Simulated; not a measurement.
For Sn (I4/mmm, No. 139, 1 atom in the cell; start mp-623511; another form than the element's usual one), LDA (plane waves, PAW) gives:

```
Item                    Value
---------------  ------------
bulk modulus B0      59.0 GPa
cohesive energy  3.92 eV/atom
```

### Question
What does r²SCAN (plane waves, PAW) give for the same quantities?

### Answer

- bulk modulus: 51.6 GPa (decreases by 13 %)
- cohesive energy: 3.02 eV/atom (drops by 0.90 eV/atom)

Changes are worked out from the printed values.

Unless a cell is named, each level is at its own relaxed cell (LDA 25.78, r²SCAN 27.26 Å³/atom).

Levels without +SOC leave out spin–orbit coupling, which shifts energies and cells of such heavy elements.

Caveats: the bulk modulus is −V dP/dV from two relaxed cells at ±2 % in volume (LDA, r²SCAN); the relaxation could not lower the start's symmetry, so the cell can be a saddle point above a distorted one (LDA, r²SCAN). The program's density-functional and Hartree–Fock values are scalar-relativistic unless marked +SOC, with PAW data made under PBE.

A start named mp-… is a Materials Project structure, which need not be a measured phase.
